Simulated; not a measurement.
System: interstitial Li in BeSe (F-43m) (charge state +1). The step: a direct jump of one Li atom; the atom moves 2.24 Å along (-0.25, -0.25, 0.25) of the unit cell; the moving atom starts with neighbours 4 Be at 2.37; 6 Se at 2.60 Å and ends with 6 Be at 2.66; 4 Se at 2.31 Å. DFT values are from the program (plane-wave PAW, 420 eV unless said) in a cell of 64 host sites, spin-restricted, static, with no finite-size correction. The charge state is imposed; whether it is stable for some Fermi level was not computed. Sites that were not tried may lie lower. For the PBE band: the saddle point's order was not checked, and it lies on a symmetry element of the cell, where a band can be held.

```json
[
 {"Level": "CHGNet universal potential (has no charge state), its own band", "Forward barrier (eV)": "0.45", "Cost of the band or of the saddle's single point": "-"},
 {"Level": "PBE, the Γ point alone, band relaxed", "Forward barrier (eV)": "0.70", "Cost of the band or of the saddle's single point": "about 7 core-minutes (a rough figure)"},
 {"Level": "PBE, a 2×2×2 k-point mesh shifted by half a step, same geometries", "Forward barrier (eV)": "0.72", "Cost of the band or of the saddle's single point": "roughly 3 core-minutes"}
]
```

The program is an electronic-structure code.
